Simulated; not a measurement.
A periodic model of 3C silicon carbide, B on a Si site: The frame is taken from a snapshot of dynamics held at 150 K (mean kinetic temperature of the stretch 159 K), run with the CHGNet potential and a short-range wall. The name is that of the starting crystal, which the dynamics can distort; the cell is held at a set size, which can lie a per cent or two off the relaxed lattice, and any defect was built in by hand and is neutral. The stretch lasted under a few ps.

```xyz
64
Lattice="8.8912 0.0000 0.0000 0.0000 8.8912 0.0000 0.0000 0.0000 8.8912" Properties=species:S:1:pos:R:3 pbc="T T T"
Si     8.8838     0.0211     8.8710
C      1.1326     1.0031     3.2850
Si     0.0324     2.2645     2.2143
C      1.1542     3.3262     1.0992
Si     2.1862     8.7931     2.2187
C      3.3194     1.0909     1.0741
Si     2.2385     2.1988     8.8662
C      3.2976     3.3415     3.3572
Si     8.8752     8.8323     4.4766
C      1.0945     1.0954     7.7701
Si     0.0114     2.3005     6.7150
C      1.1041     3.3541     5.5560
Si     2.2005     8.8189     6.6725
C      3.2812     1.0523     5.5667
Si     2.1637     2.1926     4.4270
C      3.3030     3.3297     7.6832
Si     0.0766     4.6005     8.8865
C      1.2498     5.6175     3.4177
Si     0.0071     6.6518     2.2484
C      1.0886     7.7610     1.0829
Si     2.1858     4.4511     2.2329
C      3.3285     5.5394     1.0618
Si     2.2905     6.6963     0.0447
C      3.1642     7.6326     3.3810
Si     8.8717     4.4439     4.4224
C      1.1476     5.6742     7.7232
Si     8.8737     6.6442     6.5885
C      1.1831     7.6743     5.5281
Si     2.3313     4.5610     6.6201
C      3.2788     5.7071     5.4610
B      2.1569     6.6948     4.4473
C      3.3578     7.7977     7.8219
Si     4.4758     0.0135     0.0419
C      5.5016     1.1171     3.4444
Si     4.4212     2.2077     2.2509
C      5.5075     3.2832     1.0823
Si     6.6518     0.0212     2.2945
C      7.8074     1.0949     1.1325
Si     6.7694     2.2150     0.0633
C      7.7734     3.3150     3.3077
Si     4.3591     8.7669     4.4420
C      5.5970     1.0939     7.8535
Si     4.3881     2.2002     6.5951
C      5.5762     3.3220     5.5885
Si     6.6884     8.8811     6.6760
C      7.8159     1.2123     5.5994
Si     6.7031     2.2714     4.3876
C      7.7814     3.4241     7.8417
Si     4.4132     4.5006     8.8383
C      5.5207     5.5285     3.2030
Si     4.3518     6.6854     2.2149
C      5.5561     7.7300     1.1736
Si     6.6251     4.4216     2.1867
C      7.8017     5.4894     1.1378
Si     6.7148     6.7030     0.0833
C      7.7585     7.7528     3.3475
Si     4.3910     4.4966     4.5410
C      5.5971     5.6028     7.7251
Si     4.4882     6.6944     6.6577
C      5.5912     7.7557     5.5118
Si     6.7522     4.4194     6.6850
C      7.8053     5.5406     5.5214
Si     6.6282     6.6088     4.4097
C      7.7894     7.7671     7.7970
```

Method: PBE, scalar-relativistic without spin-orbit coupling (plane waves to 420 eV, PAW). Sampling: a 2×2×2 Γ-centred mesh; Fermi-Dirac width 0.01 eV; collinear spin, started from moments on atoms next to the defect (it ended at a net 0.0 μB; no other start was tried, so the spin state can be metastable).

Question: What static pressure (without the ions' kinetic part) does the frame have on this sampling and cutoff?

Answer: -10.16 GPa

Question: Which atoms bear the largest forces, and how large is the r.m.s. force component?

Answer: Si47 (2.35 eV/Å along [-0.43, -0.43, 0.80]), C50 (2.21 eV/Å along [-0.07, 0.10, 0.99]), Si29 (2.21 eV/Å along [-0.96, -0.25, -0.13]), Si39 (2.18 eV/Å along [-0.87, 0.25, -0.44]), Si57 (2.11 eV/Å along [0.24, -0.18, -0.95]), C2 (2.04 eV/Å along [-0.52, 0.76, 0.39]), Si17 (2.03 eV/Å along [-0.01, -0.98, -0.20]), C18 (1.85 eV/Å along [-0.99, -0.03, -0.16]). The r.m.s. component is 0.71 eV/Å.
